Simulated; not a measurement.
Base system: SiS₂ (space group Ibam, No. 72; made of chains).

```cif
data_S4Si2
_chemical_formula_sum 'S4 Si2'
_space_group_name_H-M_alt 'P 1'
_space_group_IT_number 1
_cell_length_a 6.99302
_cell_length_b 6.99302
_cell_length_c 6.99302
_cell_angle_alpha 125.851
_cell_angle_beta 74.581
_cell_angle_gamma 132.859
loop_
_space_group_symop_operation_xyz
  'x, y, z'
loop_
_atom_site_label
_atom_site_type_symbol
_atom_site_fract_x
_atom_site_fract_y
_atom_site_fract_z
_atom_site_occupancy
S1 S 0.89640 0.81848 0.71488 1
S2 S 0.39640 0.68152 0.07792 1
S3 S 0.60360 0.31848 0.92208 1
S4 S 0.10360 0.18152 0.28512 1
Si1 Si 0.75000 0.75000 0.00000 1
Si2 Si 0.25000 0.25000 0.00000 1
```

Calculations: PBE, without spin-orbit coupling.

One change was made to it. Results:

The gap stays indirect, now Σ₀–Γ (22 % along) → G₀–X (75 % along) (base: Σ₀–Γ (near Σ₀) → G₀–X (25 % along)); the smallest direct gap drops by 0.45 eV, from 3.42 eV to 2.97 eV; the band gap falls by 0.49 eV to 2.61 eV; the shortest interatomic distance decreases by 0.017 bohr to 4.044 bohr.

Which of these changes matches the shifts?
(A) pressure 9 GPa
(B) pressure 2.1 GPa
(C) pressure 4.5 GPa
(D) pressure 15 GPa

B, pressure 2.1 GPa. For comparison, the band gap in the other runs: pressure 15 GPa gives 1.91 eV; pressure 4.5 GPa gives 2.34 eV; pressure 9 GPa gives 2.14 eV.

From pressure 4.5 GPa on, the conventional cell's b/c ratio lies over 15 % from the base's, so the cell there is far from its starting form. Load acts through the strain it causes; cell and atoms are relaxed under it. Whether these cells are dynamically stable was not tested. Competing high-pressure phases were not computed. No dispersion term is included, though the crystal is made of layers, chains or molecules, so its spacings can come out too wide.
